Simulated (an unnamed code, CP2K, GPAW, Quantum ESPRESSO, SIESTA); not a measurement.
Code comparison for Ga₂HgTe₄ (I-4, 7 atoms in the cell)

Self-consistent single point, at a second geometry (lattice scaled by 0.98). First geometry:

```
CELL_PARAMETERS angstrom
     -3.10161     3.10161     5.95895
      3.10161    -3.10161     5.95895
      3.10161     3.10161    -5.95895
ATOMIC_POSITIONS crystal
  Ga 0.50000 0.50000 0.00000
  Ga 0.25000 0.75000 0.50000
  Hg 0.00000 0.00000 0.00000
  Te 0.60794 0.13692 0.02048
  Te 0.86308 0.88356 0.47102
  Te 0.11644 0.58746 0.97952
  Te 0.41254 0.39206 0.52898
```

Shared settings, as the unnamed code writes them: kpoints.mp_grid.grid = 3 3 3; scf.occupations.method = fermi_dirac; scf.occupations.width = 0.01 eV. Potentials and cutoffs stand in the table.

```
code                                                                                                                                      model  ΔF from the first geometry (meV/atom)  pressure (GPa)  largest force (eV/Å)  gap on the mesh (eV)       cutoff
----------------  -----------------------------------------------------------------------------------------------------------------------------  -------------------------------------  --------------  --------------------  --------------------  -----------
GPAW                                                                                      PBEsol, GPAW PAW datasets PBEsol (made by gpaw-setup)                                    4.8            1.91                 0.410                 0.883       600 eV
unnamed                                                                                                         PBEsol, PAW files made with PBE                                    4.5            1.84                 0.395                 0.838      default
Quantum ESPRESSO                                                                           PBEsol, GBRV 1.5 ultrasoft (PBESOL) pseudopotentials                                    6.7            2.02                 0.446                 0.819        50 Ry
CP2K                                                                 PBEsol, GPW, DZVP-MOLOPT-SR-GTH basis, GTH-PBE potentials (GTH_POTENTIALS)                                   19.8            3.34                 0.590                 0.916  grid 600 Ry
SIESTA            GGA PBEsol, numerical atomic orbitals DZP, PseudoDojo PBEsol standard norm-conserving potentials (rewritten from UPF to PSML)                                   13.5            2.76                 0.698                 0.920  grid 350 Ry
```

Gaps are read on the mesh.

On the unnamed code's run: spin-orbit coupling is off.

The spread over the programs that give each value: ΔF from the first geometry within 15.3 meV/atom; pressure within 1.50 GPa; largest force within 0.303 eV/Å; gap on the mesh within 0.101 eV.

CP2K and SIESTA use small atom-centred bases, whose incompleteness enters pressures, forces and empty levels differently from a plane-wave cutoff. The unnamed code's pressure is given at a fixed set of plane waves, as the other plane-wave codes print theirs; with its correction for the finite basis it is 1.87 GPa. In the pressure, CP2K (by 1.43) lies more than 1 GPa from the median of the plane-wave programs. In the force vectors, CP2K (by 0.195) and SIESTA (by 0.294) lie more than 0.08 eV/Å from the median of the plane-wave programs.

The starting cell comes from a database of computed structures (which also holds hypothetical and non-ambient phases and stackings), without a prior relaxation at this level. For this run, on top of that: lattice scaled by 0.98.

Left out of this page: FLEUR (with a known weakness of the program).

Keys are those of the unnamed code.
